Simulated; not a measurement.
# Defect calculation: Cd_Te+Te_Cd in zinc-blende CdTe

Method: PBE, PAW (plane waves to 420 eV). Set-up: 64-site cell; 2×2×2 shifted k-points; start: the Te site; Cd 2.87 Å away; no spin–orbit coupling; not converged in cell size; relaxed from one start, so a lower configuration may exist.

Neighbours after relaxation, in Å: of the Te atom: Cd 2.82, Te 2.94, Te 3.03, Cd 3.31; of the Cd atom: Te 2.82, Cd 2.93, Cd 3.06, Te 3.17.

Formation energies E_f are those of the neutral cell. No atoms are exchanged, so E_f doesn't depend on chemical potentials.

In at least one state atoms left their starting sites on relaxation (a large move, or an atom on the emptied site), so the name describes the start.

The name describes the start; the neighbours show where the atoms ended.

| charge | moment (μB) | largest move off a lattice site (Å) | E_f, Cd-rich (eV) | E_f, Te-rich (eV) |
|---|---|---|---|---|
| 0 | not spin-polarised | 1.50 | 3.51 | 3.51 |

No usable result was obtained for charge +1, −1.

All states together cost very roughly 12 core-hours.
